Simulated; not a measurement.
The parent structure is Li in the bcc (W type) structure (space group Im-3m, No. 229; a = 3.434 Å; relaxed with 0.1 eV smearing). Axes: x, y, z lie along the cube axes.

All numbers come from PBEsol (PAW; 420 eV plane waves; no spin-orbit coupling).

It is then changed as follows: tensor shear ε_xy = +2.00 % (engineering shear γ = 0.0400), atoms relaxed at fixed cell.

Question: Predict the stress tensor and what it implies for the stiffness.

Answer: Stress of the strained cell less that of the base (GPa, compression positive):
```
    0.0    -0.4     0.0
   -0.4     0.0     0.0
    0.0     0.0     0.0
```

Then −Δσ/γ with γ = 2ε = 0.0400 gives secant stiffness values (nonlinear terms included at this strain): C66 ≈ 11 GPa.

Stability against distortions was not tested.
